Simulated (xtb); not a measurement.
xtb 6.7.1, GFN2-xTB: W(NMe)(NtBu)(OH)(OSiH3) (C[N]=[W]([OH])(=[N]C(C)(C)C)[O][SiH3]), 27 atoms. The geometry is a generated start, not checked to be a minimum at this level.

- method = GFN2-xTB
- --acc = 1 (default)
- --etemp (K) = 300 (default)
- detailed input (--input) = none: ANC optimiser, Lindh (1995) Hessian, microcycle=20, maxdispl=1.0, hlow=0.01 (default)
- basis functions = 72
- valence electrons = 68

```xyz
27

W      0.5416     1.3024    -1.0634
N      0.6803    -0.0213    -2.2609
C      0.6231    -1.1609    -3.1166
H      0.1916    -0.9030    -4.0944
H      1.6291    -1.5615    -3.2937
H      0.0130    -1.9664    -2.6776
N     -0.4569     0.8223     0.3487
C     -1.2014    -0.1475     1.0791
C     -0.9883    -1.5149     0.3941
C     -0.6997    -0.2194     2.5314
C     -2.6986     0.2136     1.0564
H     -1.4647    -2.3200     0.9500
H     -1.4042    -1.4674    -0.6130
H      0.0876    -1.6997     0.3200
H     -1.2362    -0.9852     3.0858
H      0.3643    -0.4506     2.5312
H     -0.8453     0.7397     3.0218
H     -3.2950    -0.5819     1.4957
H     -2.8687     1.1319     1.6132
H     -3.0062     0.3722     0.0235
O     -0.1994     2.8814    -1.8335
H     -0.9109     3.4645    -2.1197
O      2.3691     1.5879    -0.3297
Si     3.4491     0.7900     0.5470
H      3.1647     0.9702     1.9857
H      4.7617     1.3734     0.2332
H      3.4000    -0.6498     0.1858
```

Charge 0 and multiplicity 1 are set for this test and not shown to be the ground state.

The structure is relaxed from this start with --opt LEVEL for the levels crude, sloppy, loose, lax, normal, tight, vtight, extreme, once each. Up to the end of the extreme run atoms move by at most 1.7 Å along an axis.

### Question
What is the loosest level that ends within 1 meV of the extreme run, and how many cycles does it take?

### Answer
tight: 71 cycles against 122, ending 0.22 meV above.

```csv
level,cycles,energy above the extreme run (meV),gradient norm (eV/Å)
crude,1,64,0.11
sloppy,1,64,0.11
loose,1,64,0.11
lax,1,64,0.11
normal,13,58,0.025
tight,71,0.22,0.0094
vtight,84,0.14,0.0044
extreme,122,—,0.0013
```
